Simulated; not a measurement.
**(Al,Ga)N: Al₁₁Ga₇N₁₈**

A 72-atom cell of (Al,Ga)N started in the wurtzite structure, site fractions Al 0.611, Ga 0.389, short-range order +0.01 in the first shell of the mixed sites (0 is random, a negative value favours unlike neighbours), space group P1 at the end.

The mixing enthalpy is taken against the end members in the wurtzite type, relaxed in the same cell and mesh.

These are PBE (plane waves to 420 eV, PAW) values and carry that method's errors. Spin–orbit coupling is left out; PBE gaps are too small against experiment. Its k-point mesh 2×2×2, Fermi–Dirac width 0.01 eV.

| Quantity | Value |
|---|---|
| volume per atom | 11.07 Å³ |
| Al–N bonds | 1.910 Å on average, from 1.893 to 1.930 (88) |
| Ga–N bonds | 1.963 Å on average, from 1.941 to 1.984 (56) |
| mixing enthalpy per site of the mixed sublattice | 11 meV |
| departure of the mean lattice parameter from Vegard's line | under 0.15 %, inside the noise of the relaxations |
| PBE gap over the mesh and listed points off it | 3.02 eV |
| gap bowing from this cell (PBE) | 0.5 eV |

```yaml
crystal:
  lattice:
    - [9.48885, -0.00015, 0.00042]
    - [-4.74455, 8.21669, -0.00076]
    - [0.00045, -0.00068, 10.22591]
  atoms:
    - { symbol: Al, position: [0.11146, 0.22132, 0.99863] }
    - { symbol: Al, position: [0.11170, 0.22184, 0.49875] }
    - { symbol: Ga, position: [0.11193, 0.55473, 0.99991] }
    - { symbol: Ga, position: [0.11143, 0.55462, 0.49953] }
    - { symbol: Ga, position: [0.11154, 0.89142, 0.99728] }
    - { symbol: Al, position: [0.11234, 0.89119, 0.50135] }
    - { symbol: Al, position: [0.44268, 0.22314, 0.99893] }
    - { symbol: Al, position: [0.44344, 0.22275, 0.49875] }
    - { symbol: Ga, position: [0.44399, 0.55348, 0.00051] }
    - { symbol: Al, position: [0.44417, 0.55401, 0.49772] }
    - { symbol: Ga, position: [0.44457, 0.88914, 0.99996] }
    - { symbol: Al, position: [0.44495, 0.88928, 0.49941] }
    - { symbol: Ga, position: [0.77842, 0.22089, 0.00080] }
    - { symbol: Al, position: [0.77824, 0.22194, 0.49806] }
    - { symbol: Ga, position: [0.77565, 0.55525, 0.99972] }
    - { symbol: Al, position: [0.77596, 0.55423, 0.49917] }
    - { symbol: Al, position: [0.77930, 0.89032, 0.99925] }
    - { symbol: Ga, position: [0.77825, 0.89020, 0.49977] }
    - { symbol: Al, position: [0.22234, 0.11369, 0.24997] }
    - { symbol: Al, position: [0.22174, 0.11228, 0.74740] }
    - { symbol: Al, position: [0.22206, 0.44213, 0.24999] }
    - { symbol: Al, position: [0.22248, 0.44234, 0.74757] }
    - { symbol: Ga, position: [0.22190, 0.77765, 0.25214] }
    - { symbol: Al, position: [0.22180, 0.77841, 0.74687] }
    - { symbol: Ga, position: [0.55571, 0.11277, 0.25162] }
    - { symbol: Ga, position: [0.55473, 0.11182, 0.74740] }
    - { symbol: Al, position: [0.55420, 0.44365, 0.25127] }
    - { symbol: Al, position: [0.55416, 0.44389, 0.74647] }
    - { symbol: Al, position: [0.55620, 0.77695, 0.25040] }
    - { symbol: Ga, position: [0.55512, 0.77614, 0.74857] }
    - { symbol: Al, position: [0.89104, 0.11205, 0.24887] }
    - { symbol: Al, position: [0.89158, 0.11187, 0.74911] }
    - { symbol: Al, position: [0.88843, 0.44379, 0.25167] }
    - { symbol: Ga, position: [0.88879, 0.44470, 0.74736] }
    - { symbol: Ga, position: [0.88824, 0.77813, 0.25086] }
    - { symbol: Al, position: [0.88951, 0.77813, 0.74785] }
    - { symbol: N, position: [0.11141, 0.22214, 0.18737] }
    - { symbol: N, position: [0.11079, 0.22189, 0.68682] }
    - { symbol: N, position: [0.10862, 0.54996, 0.19372] }
    - { symbol: N, position: [0.11706, 0.55771, 0.69168] }
    - { symbol: N, position: [0.11412, 0.89506, 0.18982] }
    - { symbol: N, position: [0.11131, 0.88992, 0.68945] }
    - { symbol: N, position: [0.44119, 0.22546, 0.18739] }
    - { symbol: N, position: [0.44083, 0.22502, 0.68541] }
    - { symbol: N, position: [0.44438, 0.55505, 0.19451] }
    - { symbol: N, position: [0.44130, 0.54971, 0.68534] }
    - { symbol: N, position: [0.44713, 0.88646, 0.19181] }
    - { symbol: N, position: [0.43970, 0.88602, 0.68557] }
    - { symbol: N, position: [0.78335, 0.22482, 0.19335] }
    - { symbol: N, position: [0.78107, 0.21876, 0.68500] }
    - { symbol: N, position: [0.77429, 0.54978, 0.19292] }
    - { symbol: N, position: [0.77437, 0.55824, 0.68646] }
    - { symbol: N, position: [0.77531, 0.89202, 0.18767] }
    - { symbol: N, position: [0.78342, 0.89229, 0.69166] }
    - { symbol: N, position: [0.22198, 0.11119, 0.43849] }
    - { symbol: N, position: [0.22537, 0.11769, 0.93513] }
    - { symbol: N, position: [0.22474, 0.44056, 0.43698] }
    - { symbol: N, position: [0.21976, 0.43840, 0.93513] }
    - { symbol: N, position: [0.22454, 0.78363, 0.44395] }
    - { symbol: N, position: [0.22206, 0.77768, 0.93356] }
    - { symbol: N, position: [0.55530, 0.11159, 0.44506] }
    - { symbol: N, position: [0.55291, 0.11456, 0.94051] }
    - { symbol: N, position: [0.55536, 0.44389, 0.43871] }
    - { symbol: N, position: [0.55246, 0.43884, 0.93372] }
    - { symbol: N, position: [0.55048, 0.77492, 0.43796] }
    - { symbol: N, position: [0.56072, 0.77957, 0.94073] }
    - { symbol: N, position: [0.89271, 0.11685, 0.43602] }
    - { symbol: N, position: [0.89243, 0.10872, 0.93706] }
    - { symbol: N, position: [0.88330, 0.44196, 0.43883] }
    - { symbol: N, position: [0.88836, 0.44420, 0.93856] }
    - { symbol: N, position: [0.89212, 0.77536, 0.44331] }
    - { symbol: N, position: [0.88571, 0.77993, 0.93544] }
```
